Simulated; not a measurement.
Rutile NiF₂, treated with RPBE (PAW).

Settings: plane-wave cutoff 520 eV, 8×8×12 k mesh (along the axes of the cell as run), Fermi–Dirac smearing 0.01 eV, spin-polarised with parallel moments, scalar-relativistic PAW data made under PBE.

Equation-of-state points:

```tsv
V (Å³/atom)	E − E_lowest (meV/atom)
11.676	5.81
11.919	1.38
12.162	0.00
12.405	1.28
12.649	4.88
```

Task: What bulk modulus B0 and pressure derivative B′ does a third-order Birch–Murnaghan fit give?

Result: V0 = 12.161 Å³/atom, B0 = 87.4 GPa, B′ = 5.8 (fit to the energies at full precision).

Shape and atoms are relaxed at each volume.

Note: the magnetic order was assumed, not searched for or taken from measurement; the volume lies 9 % above that of the published cell; without U or exact exchange, gaps and moments of open d shells tend to come out too small; the bulk modulus comes from volumes at which shape and atoms were relaxed.

Computing time: roughly 12 core-minutes.
